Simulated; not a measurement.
zinc blende CdSe, (110) cell, strained to CdTe (CdSe held in this type, which need not be the stable form; held in plane at the lattice of CdTe): strain +6.81 and +6.78 % in plane, -5.05 % along the normal after relaxing.

```yaml
crystal:
  lattice:
    - [4.67978, 0.00000, 0.00000]
    - [0.00000, 6.61629, 0.00000]
    - [0.00000, 0.00000, 4.16019]
  atoms:
    - { symbol: Cd, position: [0.00000, 0.00788, 0.00000] }
    - { symbol: Se, position: [0.50000, 0.24212, 0.00000] }
    - { symbol: Cd, position: [0.50000, 0.50788, 0.50000] }
    - { symbol: Se, position: [0.00000, 0.74212, 0.50000] }
```

Levels used, each named beside its values: PBE (plane waves to 420 eV, PAW); r2SCAN (plane waves to 500 eV, PAW); HSE06 (plane waves to 420 eV, PAW). Geometries and values that name no level are of the first. Scalar-relativistic, without spin–orbit coupling; PBE gaps are too small against experiment. Its k-point mesh 7×5×8, Fermi–Dirac width 0.01 eV. HSE06 ran on meshes of its own (4×3×5); its edges and gaps are taken over the mesh and over extra points off it, mostly where PBE has its edges.

All levels ran on one geometry.

```tsv
level	mesh	gap (eV)	valence edge over the mean potential (eV)	conduction edge (eV)
PBE	7×5×8	under 0.05	–	–
r2SCAN	7×5×8	0.40	-0.17	0.24
HSE06	4×3×5	0.81	-0.42	0.39
```
